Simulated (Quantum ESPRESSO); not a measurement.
**Input and output of a self-consistent single point for CuPd (P4mm, 2 atoms in the cell) (Quantum ESPRESSO)**

Computed with PBEsol, GBRV 1.5 ultrasoft (PBESOL) pseudopotentials (plane waves; Quantum ESPRESSO 7.5).

This input was run:

```fortran
&control
   calculation = 'scf'
   prefix = 'pwscf'
   outdir = './out'
   pseudo_dir = './'
   verbosity = 'high'
   tprnfor = .true.
   tstress = .true.
/
&system
   ibrav = 0
   nat = 2
   ntyp = 2
   ecutwfc = 50
   ecutrho = 400
   occupations = 'smearing'
   smearing = 'gauss'
   degauss = 0.0073499
/
&electrons
   conv_thr = 1e-10
/
ATOMIC_SPECIES
Cu    63.5460  cu_pbesol_v1.2.uspp.F.UPF
Pd   106.4200  pd_pbesol_v1.4.uspp.F.UPF
ATOMIC_POSITIONS bohr
Cu    0.0000000000    0.0000000000    0.0944837239
Pd    2.8020084188    2.8020084188    2.8020084188
K_POINTS automatic
7 7 7  0 0 0
CELL_PARAMETERS angstrom
   2.9655180000     0.0000000000     0.0000000000
   0.0000000000     2.9655180000     0.0000000000
   0.0000000000     0.0000000000     2.9655180000
```

Log, with long lists cut:

```
     Message from routine setup:
     using ibrav=0 with symmetry is DISCOURAGED, use correct ibrav instead
     G-vector sticks info
     --------------------
     sticks:   dense  smooth     PW     G-vecs:    dense   smooth      PW
     Sum         997     497    149                23847     8385    1419

     bravais-lattice index     =            0
     lattice parameter (alat)  =       5.6040  a.u.
     unit-cell volume          =     175.9942 (a.u.)^3
     number of atoms/cell      =            2
     number of atomic types    =            2
     number of electrons       =        35.00
     number of Kohn-Sham states=           22
     kinetic-energy cutoff     =      50.0000  Ry
     charge density cutoff     =     400.0000  Ry
     scf convergence threshold =      1.0E-10
     mixing beta               =       0.7000
     number of iterations used =            8  plain     mixing
     Exchange-correlation= SLA  PW   PSX  PSC
                           (   1   4  10   8   0   0   0)

     crystal axes: (cart. coord. in units of alat)
               a(1) = (   1.000000   0.000000   0.000000 )
               a(2) = (   0.000000   1.000000   0.000000 )
               a(3) = (   0.000000   0.000000   1.000000 )

     reciprocal axes: (cart. coord. in units 2 pi/alat)
               b(1) = (  1.000000  0.000000  0.000000 )
               b(2) = (  0.000000  1.000000  0.000000 )
               b(3) = (  0.000000  0.000000  1.000000 )

     ./cu_pbesol_v1.2.uspp.F.UPF
     Pseudo is Ultrasoft + core correction, Zval = 19.0
     Using radial grid of  867 points,  6 beta functions with:
     Q(r) pseudized with  8 coefficients,  rinner =    1.150   1.150   1.150
                                                       1.150   1.150

     ./pd_pbesol_v1.4.uspp.F.UPF
     Pseudo is Ultrasoft + core correction, Zval = 16.0
     Using radial grid of  887 points,  6 beta functions with:
     Q(r) pseudized with  8 coefficients,  rinner =    1.130   1.130   1.130
                                                       1.130   1.130

     atomic species   valence    mass     pseudopotential
     Cu               19.00    63.54600     Cu( 1.00)
     Pd               16.00   106.42000     Pd( 1.00)

      8 Sym. Ops. (no inversion) found

   Cartesian axes

     site n.     atom                  positions (alat units)
         1        Cu     tau(   1) = (   0.0000000   0.0000000   0.0168600  )
         2        Pd     tau(   2) = (   0.5000000   0.5000000   0.5000000  )

   Crystallographic axes

     site n.     atom                  positions (cryst. coord.)
         1        Cu     tau(   1) = (  0.0000000  0.0000000  0.0168600  )
         2        Pd     tau(   2) = (  0.5000000  0.5000000  0.5000000  )

     number of k points=    40  Gaussian smearing, width (Ry)=  0.0073
                       cart. coord. in units 2pi/alat
        k(    1) = (   0.0000000   0.0000000   0.0000000), wk =   0.0058309
        k(    2) = (   0.0000000   0.0000000   0.1428571), wk =   0.0116618
        k(    3) = (   0.0000000   0.0000000   0.2857143), wk =   0.0116618
   [... 37 lines left out ...]

     Dense  grid:    23847 G-vectors     FFT dimensions: (  36,  36,  36)

     Smooth grid:     8385 G-vectors     FFT dimensions: (  25,  25,  25)

     Initial potential from superposition of free atoms

     starting charge      33.5000, renormalised to      35.0000

     negative rho (up, down):  7.660E-02 0.000E+00

     Self-consistent Calculation

     iteration #  1     ecut=    50.00 Ry     beta= 0.70
     Davidson diagonalization with overlap

---- Real-time Memory Report at c_bands before calling an iterative solver
           116 MiB given to the printing process from OS
            36 MiB allocation reported by mallinfo(arena+hblkhd)
------------------
     ethr =  1.00E-02,  avg # of iterations =  3.1

     negative rho (up, down):  7.334E-02 0.000E+00

     total energy              =    -599.85805226 Ry
     estimated scf accuracy    <       4.32083031 Ry

     iteration #  2     ecut=    50.00 Ry     beta= 0.70
     Davidson diagonalization with overlap

---- Real-time Memory Report at c_bands before calling an iterative solver
           135 MiB given to the printing process from OS
            43 MiB allocation reported by mallinfo(arena+hblkhd)
------------------
     ethr =  1.00E-02,  avg # of iterations =  2.1

     negative rho (up, down):  7.665E-02 0.000E+00

     total energy              =    -601.38682936 Ry
     estimated scf accuracy    <       5.67601279 Ry

     iteration #  3     ecut=    50.00 Ry     beta= 0.70
     Davidson diagonalization with overlap

---- Real-time Memory Report at c_bands before calling an iterative solver
           135 MiB given to the printing process from OS
            43 MiB allocation reported by mallinfo(arena+hblkhd)
------------------
     ethr =  1.00E-02,  avg # of iterations =  2.0

     negative rho (up, down):  7.646E-02 0.000E+00

     total energy              =    -602.10781417 Ry
     estimated scf accuracy    <       0.33916495 Ry

   [... 7 blocks of this kind left out ...]

     iteration # 11     ecut=    50.00 Ry     beta= 0.70
     Davidson diagonalization with overlap

---- Real-time Memory Report at c_bands before calling an iterative solver
           136 MiB given to the printing process from OS
            45 MiB allocation reported by mallinfo(arena+hblkhd)
------------------
     ethr =  7.70E-10,  avg # of iterations =  1.0

     negative rho (up, down):  7.654E-02 0.000E+00

     total energy              =    -602.16857997 Ry
     estimated scf accuracy    <          7.5E-09 Ry

     iteration # 12     ecut=    50.00 Ry     beta= 0.70
     Davidson diagonalization with overlap

---- Real-time Memory Report at c_bands before calling an iterative solver
           136 MiB given to the printing process from OS
            45 MiB allocation reported by mallinfo(arena+hblkhd)
------------------
     ethr =  2.15E-11,  avg # of iterations =  2.0

     negative rho (up, down):  7.654E-02 0.000E+00

     End of self-consistent calculation

          k = 0.0000 0.0000 0.0000 (  1021 PWs)   bands (ev):

   -94.0288 -51.5740 -51.5740 -51.5724 -32.1152 -32.1152 -32.1136   9.3944
    12.7203  12.7297  14.8900  14.9020  14.9020  16.2637  16.2768  17.2850
    17.2850  17.2948  26.4443  26.4443  26.4643  33.6482

     occupation numbers
     1.0000   1.0000   1.0000   1.0000   1.0000   1.0000   1.0000   1.0000
     1.0000   1.0000   1.0000   1.0000   1.0000   1.0000   1.0000   0.8587
     0.8587   0.8254   0.0000   0.0000   0.0000   0.0000

          k = 0.0000 0.0000 0.1429 (  1041 PWs)   bands (ev):

   -94.0287 -51.5741 -51.5739 -51.5739 -32.1328 -32.1138 -32.1138   9.7914
    12.8793  12.9257  14.9000  14.9000  14.9946  16.1112  16.3294  16.9301
    16.9301  17.1795  24.4241  27.2483  27.2483  33.4126

     occupation numbers
     1.0000   1.0000   1.0000   1.0000   1.0000   1.0000   1.0000   1.0000
     1.0000   1.0000   1.0000   1.0000   1.0000   1.0000   1.0000   1.0000
     1.0000   0.9949   0.0000   0.0000   0.0000   0.0000

   [... 38 blocks of this kind left out ...]

     the Fermi energy is    17.3610 ev

!    total energy              =    -602.16857997 Ry
     estimated scf accuracy    <          9.9E-11 Ry
     smearing contrib. (-TS)   =      -0.00086887 Ry
     internal energy E=F+TS    =    -602.16771110 Ry

     The total energy is F=E-TS. E is the sum of the following terms:
     one-electron contribution =    -318.46313965 Ry
     hartree contribution      =     185.21478860 Ry
     xc contribution           =     -69.59366015 Ry
     ewald contribution        =    -399.32569989 Ry

     convergence has been achieved in  12 iterations

     negative rho (up, down):  7.654E-02 0.000E+00

     Forces acting on atoms (cartesian axes, Ry/au):

     atom    1 type  1   force =     0.00000000    0.00000000   -0.01461394
     atom    2 type  2   force =     0.00000000    0.00000000    0.01461394

     Total force =     0.020667     Total SCF correction =     0.000004

     negative rho (up, down):  7.654E-02 0.000E+00
          total   stress  (Ry/bohr**3)                   (kbar)     P=       -7.71
  -0.00004621   0.00000000   0.00000000           -6.80        0.00        0.00
   0.00000000  -0.00004621   0.00000000            0.00       -6.80        0.00
   0.00000000   0.00000000  -0.00006485            0.00        0.00       -9.54

   JOB DONE.
```

The run converged in 12 iterations.

The starting cell comes from a database of computed structures (which also holds hypothetical and non-ambient phases and stackings), without a prior relaxation at this level. Its lattice was rescaled by up to half a per cent. One atom was moved a little off its site on purpose. Spin polarisation is off.
